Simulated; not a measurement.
Seebeck coefficient (μV/K, mean over directions) of p-type monolayer SnS₂ against carrier density, PBE, rigid bands. Computed gap 1.57 eV; densities at which minority carriers matter at this gap, or further valleys turn the trend, are left out. Conductivity mass 0.55 mₑ (harmonic mean over directions), N_v = 5.4e13 cm⁻² at 300 K.

```json
[
 {"hole density": "1.9e9 cm⁻²", "300 K": "___", "500 K": "___"},
 {"hole density": "1.9e10 cm⁻²", "300 K": "843", "500 K": "881"},
 {"hole density": "1.9e11 cm⁻²", "300 K": "644", "500 K": "683"},
 {"hole density": "5.7e11 cm⁻²", "300 K": "550", "500 K": "588"},
 {"hole density": "1.9e12 cm⁻²", "300 K": "446", "500 K": "485"},
 {"hole density": "5.7e12 cm⁻²", "300 K": "351", "500 K": "390"},
 {"hole density": "1.9e13 cm⁻²", "300 K": "247", "500 K": "286"},
 {"hole density": "5.7e13 cm⁻²", "300 K": "152", "500 K": "191"},
 {"hole density": "1.9e14 cm⁻²", "300 K": "56", "500 K": "92"}
]
```

Task: Fill in the missing entries.

Result: 
- 1.9e9 cm⁻², 300 K: 1041
- 1.9e9 cm⁻², 500 K: 1080

Rigid bands with a gap fixed in temperature, one relaxation time for all states, no polarons or phonon drag, and whether or not such doping can be reached. Spin-orbit coupling is left out; where it splits the top of the valence band, N_v and the p-type Seebeck coefficient come out somewhat high without it.
